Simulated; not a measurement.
## Hypothetical rock salt PdGe, alloy series

Base system: PdGe in the rock salt structure (space group Fm-3m, No. 225; a = 5.215 Å; a hypothetical phase, not in the database extracts checked).

The other end (x = 1) is SnPd in the rock salt structure (space group Fm-3m, No. 225; a hypothetical phase, not in the database extracts checked): 21.32 Å³/atom, gap zero; this end may not be an ambient phase.

Sn replaces a fraction x of Ge; each row is one arrangement (x, atoms in the cell, starting space group or random), fully relaxed.

Levels (PAW): PBE (420 eV, scalar-relativistic without spin-orbit coupling); r2SCAN (500 eV, no spin-orbit coupling).

The base cell above is that of PBE; each level relaxes its own structures.

```tsv
case	shortest interatomic distance, PBE	shortest interatomic distance, r2SCAN
x(Sn) = 0.333, 6 atoms, Immm	4.788 bohr	4.771 bohr
x(Sn) = 0.75, 8 atoms, Cmmm	4.669 bohr	4.671 bohr
x(Sn) = 0.75, 8 atoms, I4/mmm	4.689 bohr	4.670 bohr
```

The two levels differ by at most about 0.019 bohr. At x(Sn) = 0.75, PBE gives the Cmmm cell the slightly shorter distance, while under r2SCAN the two arrangements are equal to within the accuracy of the relaxation.

Each cell is one ordered arrangement of few atoms, which overstates ordering effects compared with a random alloy. Stability against distortions was not tested. All final runs are without spin polarisation. At both levels, the Cmmm cell (x(Sn) = 0.75) and the Immm cell (x(Sn) = 0.333) changed shape so far that they are no longer rock salt; the I4/mmm cell stayed close to it.
